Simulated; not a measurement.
The reference is a 16-atom supercell of KF in the rock salt structure (space group Fm-3m, No. 225; a = 5.421 Å) at its relaxed geometry.

Method: Kohn–Sham DFT with the PBE functional, run with PAW and 420 eV plane waves, scalar-relativistic without spin-orbit coupling.

Base values:

The pressure is 0.0 GPa.

Modification: a neutral F interstitial (started 2.12 Å from the nearest host atom), atoms relaxed at fixed cell, starting from a slightly rattled geometry.

### Question
Predict the new final site of the added atom.

### Answer
The added atom ends between two host F atoms, each at 2.20 Å, with 4 K at 2.36–2.71 Å.

### Question
What happens to the largest displacement of a host atom from its site in the perfect cell?

### Answer
The largest displacement of a host atom from its site in the perfect cell comes out as 0.35 Å.

### Question
Predict the new pressure.

### Answer
The pressure goes from zero to 2.1 GPa.

The final site is the one reached from this single start; a lower one, such as an F–F pair sharing one F site (the H centre), isn't ruled out. The cell is small, so the values are those of an ordered compound at a high defect concentration; dilute-limit values will differ. The defect cell is spin-polarised and ends with 1.0 μB.
